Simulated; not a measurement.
Base system: GaP in the zinc blende structure (space group F-43m, No. 216; a = 5.506 Å).

Modification: cell and atoms relaxed at a pressure of 22.5 GPa.

Levels (PAW): PBE (420 eV, scalar-relativistic without spin-orbit coupling); r2SCAN (500 eV, scalar-relativistic without spin-orbit coupling).

The geometry is relaxed with PBE.

- PBE lowest conduction level above the VBM at special points: X 1.27 eV; K 1.96 eV; U 1.96 eV; L 2.16 eV
- PBE gap character: indirect, Γ → Γ–X (88 % along)
- PBE electron mass: 1.4 mₑ along k, 0.22 mₑ across (off the special points)

Q: Predict the lowest conduction level above the VBM at special points, gap character and electron mass from r2SCAN.

A: The lowest conduction level above the VBM at special points becomes X 1.53 eV; K 2.24 eV; U 2.24 eV; L 2.56 eV (PBE: X 1.27 eV; K 1.96 eV; U 1.96 eV; L 2.16 eV); the gap character is still indirect, Γ → Γ–X (88 % along); the electron mass changes from 1.4 mₑ along k, 0.22 mₑ across (off the special points) to 1.4 mₑ along k, 0.21 mₑ across (off the special points).

Single points use the geometry relaxed with PBE. Their cutoffs differ, which shifts pressures a little. Load acts through the strain it causes; cell and atoms are relaxed under it. Masses are band curvatures over ±0.01 Å⁻¹ around the edge. Along k means along the line from Γ to the band edge. No phonon test of stability was made. Tetrahedral semiconductors of this kind turn to denser phases somewhere between about 1 and 50 GPa; those were not computed, so compressed cells here can lie past the real transition. The real GaP has an indirect gap at ambient pressure; PBE orders its close-lying valleys differently.
